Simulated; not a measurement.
MgO under load (space group I4/mmm), the program with PBE, rigid bands. Condition of this run: uniaxial stress along [001] of -15 GPa (compression positive) (the target of the relaxation). Band gap 3.87 eV, N_c = 4.56e18 cm⁻³ and N_v = 6.04e19 cm⁻³ at 300 K, conductivity masses along x (a = (0.00, 2.06, 2.37) Å; b = (2.06, 0.00, 2.37) Å; c = (2.06, 2.06, 0.00) Å) of 0.369 mₑ (electrons) and 3.21 mₑ (holes). Take k_BT = 0.02585 eV.

Question: Find the intrinsic carrier density and the intrinsic Fermi level.

Answer: n_i = √(N_c N_v) exp(−E_g/2k_BT) = 1.66e19 × exp(−74.85) = 5.2e-14 cm⁻³. The level lies (k_BT/2) ln(N_v/N_c) = 33 meV from mid-gap (positive towards the conduction band). Each 0.1 eV added to the gap lowers n_i by a factor of 6.9.

Question: A film of it is 3 nm thick, with its normal along the direction named. Estimate the confinement energies in an infinite well.

Answer: ħ²π²/(2m t²) = 0.376 eV·nm²/(m/mₑ × t²) gives 113 meV for electrons and 13.0 meV for holes, so the gap would widen to about 4.00 eV. Finite barriers and nonparabolic bands lower this, and with several valleys or bands the heaviest mass along the normal sets the lowest level, not this average.

Question: What thermal injection velocity √(2k_BT/πm) limits a ballistic channel along the direction named?

Answer: 8.86e6 cm/s for electrons and 3.00e6 cm/s for holes, a ratio of √(m_h/m_e) = 2.95, for dilute carriers.

Rigid bands with the computed gap; masses take one relaxation time for all states. Spin-orbit coupling is left out. Geometry: cell and atoms relaxed with PBEsol.
